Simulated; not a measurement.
# A computed series for Ba: element substitutions

Consider Ba in the bcc (W type) structure (space group Im-3m, No. 229).

```
Ba
1.0
   -2.44095     2.44095     2.44095
    2.44095    -2.44095     2.44095
    2.44095     2.44095    -2.44095
Ba
1
Direct
  0.00000   0.00000   0.00000
```

Each row replaces one element on all its sites; cell and atoms are relaxed.

Levels (PAW): PBEsol (420 eV, scalar-relativistic without spin-orbit coupling); r2SCAN (500 eV, without spin-orbit coupling).

Pressures by level, all at the geometries relaxed with PBEsol:

| case | PBEsol | r2SCAN |
|---|---|---|
| base | 0.0 GPa | 1.1 GPa |
| Ba → La | 0.0 GPa | … |
| Ba → Li | 0.0 GPa | 0.5 GPa |
| Ba → Be | 0.0 GPa | … |

Task: Some entries are withheld; estimate them.

Result: 
- Ba → La, r2SCAN: 2.8 GPa
- Ba → Be, r2SCAN: 1.2 GPa

Single points use the geometry relaxed with PBEsol. Their cutoffs differ, which shifts pressures a little. Stability against distortions was not tested. For La and Be in this form, whether it has been made was not checked. The final runs are not spin-polarised. This is not the structure that La has at room temperature and ambient pressure. This is not the structure that Be has at room temperature and ambient pressure.
